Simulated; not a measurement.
Start from WSe2 in the 2H-MoS2 type structure (space group P6_3/mmc, No. 194; a = 3.279 Å, c = 12.786 Å; layered, stacked along the Cartesian z axis).

Computed with PBE-D3(BJ), PAW, 420 eV (spin-orbit coupling left out), earlier PAW set.

Base values:

- Width of the top valence band: 1.52 eV
- Smallest direct gap: 1.57 eV

Modification: an isotropic linear strain of −0.70 %, atoms relaxed at fixed cell.

**Question.** Predict the new width of the top valence band, smallest direct gap, energy relative to the base, mean deformation potential ΔEg/Δln V of the indirect (fundamental) gap and largest internal atomic displacement.

**Answer.** The width of the top valence band shrinks by 0.05 eV (1.52 eV → 1.47 eV); the smallest direct gap increases by 0.078 eV (1.57 eV → 1.64 eV); the energy grows by 1.9 meV/atom; the mean deformation potential ΔEg/Δln V of the indirect gap is +2.0 eV (that gap shrinks, 0.87 eV → 0.83 eV, while the direct one grows); the largest internal atomic displacement comes out as 0.018 Å.

With W present, leaving out spin-orbit coupling can change the band edges. Stability against distortions was not tested.
